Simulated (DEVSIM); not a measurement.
Device: TaN/Ta2O5/n-InP capacitor, at 350 K.

Layer 1 from the left is Ta2O5, thickness (nm) 20.0. Layer 2 from the left is InP, thickness (nm) 16000, Nd (cm⁻³) 1.5e15.

Metal gate on the left, work function 4.4 eV. Fixed charge at the semiconductor interface 0 cm⁻² (in units of +e); no interface traps.

The device is made up for the run: typed textbook-type constants, with dimensions and the other settings drawn at random. Values at 300 K; Nc and Nv go as T^1.5, mobilities as T to minus their exponent, the gap by Varshni's rule with the affinity fixed.

Ta2O5: gap (eV) 4.4, affinity (eV) 3.3, permittivity 24. InP: gap (eV) 1.344, affinity (eV) 4.38, permittivity 12.5, Nc (cm⁻³) 5.7e17, Nv (cm⁻³) 1.1e19, Varshni α (eV/K) 0.000363, Varshni β (K) 162.

DEVSIM, 1D Poisson equation in equilibrium, Boltzmann statistics, complete ionisation; no quantum confinement or tunnelling. Metal contacts follow the ideal Schottky-Mott rule: no Fermi-level pinning, no interface dipoles.

Q: What does the simulation give for the minimum of the low-frequency capacitance, the flat-band voltage, the threshold voltage (band bending 2φF)?

A: minimum of the low-frequency capacitance 0.0138 μF/cm²; flat-band voltage -0.17 V; threshold voltage (band bending 2φF) -1.05 V.
